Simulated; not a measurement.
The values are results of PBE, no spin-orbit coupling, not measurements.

One of the cells below gave these results:

* **Pressure**: -1.1 GPa
* **Band gap**: zero

Cell A:

```xyz
6
Lattice="-2.9840 2.9840 2.4373 2.9840 -2.9840 2.4373 3.0755 3.0755 -2.4373" Properties=species:S:1:pos:R:3 pbc="T T T"
Al     1.0082     3.9922     0.0000
Al     1.0020     2.0736     2.4373
Al     2.0736     1.0020     0.0000
Al     2.0673    -0.9167     2.4373
Cu     0.0000     0.0000     1.2186
Cu     0.0000     0.0000     3.6559
```

Cell B:

```xyz
6
Lattice="5.8075 0.0000 0.0000 0.0000 5.8075 0.0000 2.9038 -2.9038 2.5458" Properties=species:S:1:pos:R:3 pbc="T T T"
Al     3.8490     4.8622     0.0000
Al     4.8622     1.9585     0.0000
Al     0.9453     3.8490     0.0000
Al     1.9585     0.9453     0.0000
Cu     5.8075     0.0000     1.2729
Cu     2.9038     2.9038     1.2729
```

Cell C:

```xyz
6
Lattice="-3.0437 2.9619 2.4536 3.0620 -2.9534 2.4657 3.1012 3.0110 -2.4430" Properties=species:S:1:pos:R:3 pbc="T T T"
Al     1.0225     3.9225     0.0170
Al     1.0287     2.0598     2.4697
Al     2.0908     0.9598     0.0067
Al     2.0970    -0.9030     2.4593
Cu     0.0037     0.0046     1.2300
Cu     0.0146     0.0039     3.6894
```

Question: Which cell is it?

Answer: Cell C, Al$_{2}$Cu (space group P-1, No. 2). All three are strained cells of tetragonal Al$_{2}$Cu (I4/mcm), and cell C, under a general strain, has the largest volume. The others: cell A has pressure 0.0 GPa and band gap zero; cell B has pressure 5.2 GPa and band gap zero.

The k-mesh is 12×12×12, Gamma-centred. Relaxations keep the symmetry of their start, so a distortion to a lower symmetry or another phase is not found. The cell may lie outside the range where this phase exists. Run without spin polarisation: Al2Cu.
